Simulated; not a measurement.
**Worked sum: formation energy of the neutral 2 H_i in ZnO (wurtzite, P6₃mc)**

This concerns the formation energy of the neutral 2 H_i in ZnO (wurtzite, P6₃mc). Reaction: 48 ZnO (wurtzite) + H2 (gas) → cell A.

A: a supercell of 96 sites of ZnO (wurtzite, P6₃mc) with two times H off the lattice sites (1 H at 0.76 Å); the two H are 0.8 Å apart, so they form an H2 molecule held in the crystal, not two separate hydrogen interstitials bound to the lattice; spin state with PBE: run without spin.

Setting: static, neutral cells (PAW) whose structures rest at the PBE level. The program runs with its default PAW set. Other levels take these structures. The lattices are those relaxed with PBE, so at other levels the solids can be strained, which adds to the spread. Larger cells are relaxed from a start prepared with the learned potential CHGNet, on a coarser mesh till forces fall under 0.03 eV/Å, which some starts already meet. A dispersion term (D3(BJ), or D4 for r2SCAN) was computed beside these levels and is taken off wherever the name lacks it. Mesh and cell size may move defect energies by 0.1 eV or more. The value holds for the reservoirs listed; other chemical potentials shift it. Cell A has symmetry Pm and got no random move, so less symmetric positions, which may lie lower, weren't tried.

Total energies of the cells in eV, at zero smearing width. They compare only within one column; the weights balance every element.

```json
[
 {"cell": "A: ZnO:2 H_i", "atoms": "98", "weight": "+1", "PBE": "-186598.74705", "r2SCAN+D4": "-186994.65104"},
 {"cell": "ZnO (wurtzite)", "atoms": "96", "weight": "−1", "PBE": "-186568.62175", "r2SCAN+D4": "-186964.12431"},
 {"cell": "H2 (gas)", "atoms": "2", "weight": "−1", "PBE": "-31.74439", "r2SCAN+D4": "-31.89041"}
]
```

PBE: (-186598.74705) − (-186568.62175) − (-31.74439) = 1.619 eV.

r2SCAN+D4: (-186994.65104) − (-186964.12431) − (-31.89041) = 1.364 eV.
